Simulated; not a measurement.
## Step by step: formation energy of ZnS (zinc blende, F-43m) from the elements

Consider the formation energy of ZnS (zinc blende, F-43m) from the elements. Reaction: S (Fddd) + Zn (hcp) → ZnS (zinc blende). The sign is products less reactants. The value is per atom of the solid.

ZnS (zinc blende, F-43m), 2 atoms in the cell. Conventional cell: a = 5.3756 Å, b = 5.3756 Å, c = 5.3756 Å, α = 90.00°, β = 90.00°, γ = 90.00°.

Setting: static, neutral cells (PAW) whose structures rest at the PBE+D3(BJ) level. The program runs with its default PAW set. Other levels take these structures. The lattices are those relaxed with PBE+D3(BJ), so at other levels the solids can be strained, which adds to the spread. Larger cells are relaxed from a start prepared with the learned potential CHGNet, on a coarser mesh till forces fall under 0.03 eV/Å, which some starts already meet.

Total energies of the cells in eV, at zero smearing width. They compare only within one column; the weights balance every element.

| cell | atoms | weight | r2SCAN+D4 | PBEsol |
|---|---|---|---|---|
| ZnS (zinc blende) | 2 | +32 | -4233.68356 | -4167.43944 |
| S (Fddd) | 32 | −1 | -28989.14945 | -28316.48230 |
| Zn (hcp) | 2 | −16 | -6651.58269 | -6561.81005 |

r2SCAN+D4: 32 × (-4233.68356) − (-28989.14945) − 16 × (-6651.58269) = -63.401 eV; dividing by 64 atoms gives -0.99 eV/atom.

PBEsol: 32 × (-4167.43944) − (-28316.48230) − 16 × (-6561.81005) = -52.619 eV; dividing by 64 atoms gives -0.82 eV/atom.

What follows from the r2SCAN+D4 value: A formula unit of ZnS has 2 atoms, so it forms with -0.9906 × 2 = -1.981 eV, or -191.1 kJ/mol at 96.485 kJ/mol per eV.
